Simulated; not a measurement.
For SnS (Fm-3m, No. 225, 2 atoms in the cell; start COD 1537798; the formula has other measured phases), PBEsol (PAW) gives:

```
Quantity                   Value
------------------  ------------
lattice constant a       5.744 Å
cohesive energy     3.92 eV/atom
```

What does PBE-D3(BJ) (PAW) give for the same quantities?


- lattice constant a: 5.772 Å (increases by 0.5 %)
- cohesive energy: 3.86 eV/atom (drops by 0.06 eV/atom)

Changes are worked out from the printed values.

Unless a cell is named, each level is at its own relaxed cell (PBEsol 23.69, PBE-D3(BJ) 24.04 Å³/atom).

Levels without +SOC leave out spin–orbit coupling, which shifts energies and cells of such heavy elements.

Caveats: a distance lies near a switch of the dispersion term, which can move the cell (PBE-D3(BJ)); the relaxation could not lower the start's symmetry, so the cell can be a saddle point above a distorted one (PBEsol, PBE-D3(BJ)). The program's density-functional and Hartree–Fock values are scalar-relativistic unless marked +SOC, with PAW data made under PBE.
